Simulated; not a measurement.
**Step by step: formation energy of WTe (P6₃/m) from the elements**

Subject: the formation energy of WTe (P6₃/m) from the elements. Reaction: Te (P3₁21) + W (bcc) → WTe (P6₃/m). A negative value means that the right-hand side lies lower. The value is per atom of the solid.

WTe (P6₃/m), 12 atoms in the cell; this is a structure built by hand that this text hasn't matched to a measured one; metallic (partly filled levels) with PBE; spin state with PBE: run without spin. Conventional cell: a = b = 8.906 Å, c = 4.518 Å, α = β = 90.00°, γ = 120.00°.

The program with PAW potentials; structures come from PBE+D3(BJ) relaxations, nuclei static, no net charge. The program runs with its default PAW set. Other levels take these structures. The lattices are those relaxed with PBE+D3(BJ), so at other levels the solids can be strained. A dispersion term (D3(BJ), or D4 for r2SCAN) was computed beside these levels and is taken off wherever the name lacks it. Spin-orbit coupling is left out. No Hubbard U is applied.

Total energies of the cells in eV, at zero smearing width. They compare only within one column; the weights balance every element.

```tsv
cell	atoms	weight	PBE
WTe (P6₃/m)	12	+1	-104188.90246
Te (P3₁21)	3	−2	-20939.81603
W (bcc)	1	−6	-10384.81487
```

PBE: (-104188.90246) − 2 × (-20939.81603) − 6 × (-10384.81487) = -0.381 eV; dividing by 12 atoms gives -0.03 eV/atom.

What follows from the PBE value: A formula unit of WTe has 2 atoms, so it forms with -0.0318 × 2 = -0.064 eV.
